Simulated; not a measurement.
**What Te interstitial (started 2.55 Å from the nearest host atom), symmetric start does to PbTe**

The parent structure is a 16-atom supercell of PbTe in the rock salt structure (space group Fm-3m, No. 225; a = 6.535 Å) at its relaxed geometry.

Now apply this change: one Te atom is added in an open site, starting 2.55 Å from the nearest host atom, atoms relaxed at fixed cell.

Computed with Kohn–Sham DFT with the r2SCAN functional, run with PAW and 500 eV plane waves, no SOC, earlier PAW set. Γ-centred 3×3×3 mesh, Fermi–Dirac width 0.01 eV.

```json
[
 {"quantity": "final site of the added atom", "base": "–", "changed": "2 Te at 2.88 Å and 4 Pb at 2.90–3.68 Å", "shift": "–"}
]
```

Final structure:

```
CELL_PARAMETERS angstrom
      0.00000     6.53525     6.53525
      6.53525     0.00000     6.53525
      6.53525     6.53525     0.00000
ATOMIC_POSITIONS crystal
  Te 0.01392 0.01392 0.92515
  Te 0.01392 0.01392 0.54700
  Te 0.99453 0.51502 0.99523
  Te 0.00681 0.49508 0.49905
  Te 0.51502 0.99453 0.99523
  Te 0.49508 0.00681 0.49905
  Te 0.52036 0.52036 0.96626
  Te 0.52036 0.52036 0.49302
  Pb 0.24818 0.24818 0.25595
  Pb 0.24818 0.24818 0.74770
  Pb 0.28603 0.67491 0.26953
  Pb 0.25961 0.71915 0.76062
  Pb 0.67491 0.28603 0.26953
  Pb 0.71915 0.25961 0.76062
  Pb 0.76792 0.76792 0.22591
  Pb 0.76792 0.76792 0.73825
  Te 0.03143 0.03143 0.21857
```

Cost of the whole job for the changed cell (relaxation, final SCF and bands): around 70 core-minutes (rough).

In so small a cell the defect repeats every few ångströms: this is an ordered compound, not a dilute defect. The defect started on the symmetric site and kept its symmetry, so it may sit on a saddle. Seeded moments were not kept for Te interstitial (started 2.55 Å from the nearest host atom). The defect cell is spin-polarised and ends with 0.0 μB.
